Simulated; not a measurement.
Consider a 20-atom cell of (Ga,Ir)2O3 started in the corundum structure, site fractions Ga 0.125, Ir 0.875, short-range order -0.14 in the first shell of the mixed sites (0 is random, a negative value favours unlike neighbours), space group P1 at the end. Its start:

```xyz
20
Lattice="2.6936 -4.6681 -0.0056 2.6935 1.5627 4.3878 -5.3865 -3.1048 4.3808" Properties=species:S:1:pos:R:3 pbc="T T T"
Ir     0.0072     0.0071     2.0988
Ir    -0.0073    -3.1093     6.4100
Ir    -2.7149    -1.5323     6.7484
Ir     0.0207    -3.1224     2.3226
Ga     0.0255     0.0167     4.9314
Ir    -2.7145    -4.6538     4.5646
Ir    -2.6564    -1.5171     4.2021
Ir     2.6519    -1.5816     4.1577
O      0.9887    -4.6458     3.2509
O     -1.7556    -3.1137     7.6473
O     -0.9298    -1.5418     5.4411
O      1.7422    -3.1404     1.0535
O     -1.8292    -6.1658     3.3316
O      0.8555    -1.5060     3.1967
O     -0.8449    -1.5877     1.0404
O     -0.8724    -4.6954     5.4393
O     -1.7986    -3.1481     3.2888
O      3.5390    -3.1797     3.2332
O      1.8007    -3.0721     5.4287
O     -3.5815    -3.0394     5.4664
```

Levels used, each named beside its values: PBE (plane waves to 420 eV, PAW); PBE with spin-orbit coupling (plane waves to 420 eV, PAW); HSE06 (plane waves to 420 eV, PAW). Geometries and values that name no level are of the first. Values not marked SOC have no spin–orbit coupling; PBE gaps are too small against experiment. Its k-point mesh 5×4×3, Fermi–Dirac width 0.01 eV. HSE06 ran on meshes of its own (3×3×2); its edges and gaps are taken over the mesh and over extra points off it, mostly where PBE has its edges.

Problem. Predict the alloy's volume, bond lengths and gap.

Solution. 
```
Item                                                                                                                                                                                                                          Result
--------------------------------------------------  --------------------------------------------------------------------------------------------------------------------------------------------------------------------------------
volume per atom                                                                                                                                                                                                             11.14 Å³
Ir–O bonds                                                                                                                                                                              2.091 Å on average, from 2.059 to 2.134 (42)
Ga–O bonds                                                                                                                                                                               2.069 Å on average, from 1.968 to 2.168 (6)
check of the structure type                         not passed: over a tenth of the atoms count other neighbours than the ideal type within 1.2 times their shortest bond (scaled by covalent radii), so no mixing enthalpy is given
PBE gap over the mesh and listed points off it                                                                                                                                                                               0.69 eV
HSE06 gap (3×3×2 mesh)                                                                                                                                                                                                       2.43 eV
PBE+SOC gap over the mesh and listed points off it                                                                                                                                                                           0.69 eV
```
